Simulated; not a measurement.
Total energies of slabs of the (111) face of fcc Ir (6.488 Å² a face), relaxed in the 1x1 cell at growing thickness on one mesh; they count from the potentials' own zero. For a series of one composition E(N) = N·e + 2γA once the faces are apart.

Computed with PBE (plane waves to 420 eV, PAW).

```
slab      atoms N       E (eV)
--------  -------  -----------
2 atoms         2   -23868.715
3 atoms         3   -35804.042
4 atoms         4   -47739.394
5 atoms         5   -59674.662
6 atoms         6   -71609.970
7 atoms         7   -83545.285
8 atoms         8   -95480.588
10 atoms       10  -119351.194
12 atoms       12            ?
16 atoms       16  -190963.025
```

Task: Fit a straight line y = a·x + b by least squares to the 9 complete rows (x: atoms N; y: E (eV)).

Result: the means are x̄ = 6.7777778 and ȳ = -80892.98611; Σ(x − x̄)² = 145.56 and Σ(x − x̄)(y − ȳ) = -1737250.15, so a = -11935.30636 and b = ȳ − a·x̄ = 1.8681. The largest residual is 0.0367. The slope is the bulk energy an atom on this mesh, and γ = b/2A = 2.31 J/m² (1 eV/Å² = 16.02 J/m²); the thickest slab against a separate bulk run gives 2.29 J/m².

Task: What does the line predict for the withheld row, 12 atoms, and what did the calculation give?

Result: the line gives -143221.808; the calculation gave -143221.804, a miss of 0.004, of the size of the fitted rows' scatter and rounding.
